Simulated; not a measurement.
# NbP: response to strain

Take NbP (space group I4_1md, No. 109; a = 3.347 Å, c = 11.430 Å; relaxed with 0.1 eV smearing) as the base. Axes: x, y, z lie along a, b, c of the conventional cell.

Strains are applied to the cell and any free atomic positions relax.

The values are results of PBE, PAW, 420 eV (no spin-orbit coupling), not measurements.

Candidates:
(a) tensor shear ε_xy = +3.80 %
(b) isotropic strain +0.67 %
(c) isotropic strain −0.97 %
(d) uniaxial strain ε_zz = +1.92 %
(e) uniaxial strain ε_zz = +1.17 %

Notes on the quantities. energy relative to the base: free energy F.

Q: Order them by energy relative to the base, lowest first.

A: (e) uniaxial strain ε_zz = +1.17 % (+1.8 meV/atom), (b) isotropic strain +0.67 % (+3.7 meV/atom), (d) uniaxial strain ε_zz = +1.92 % (+4.7 meV/atom), (c) isotropic strain −0.97 % (+8.3 meV/atom), (a) tensor shear ε_xy = +3.80 % (+52 meV/atom)

Whether these cells are dynamically stable was not tested. The final runs are not spin-polarised.
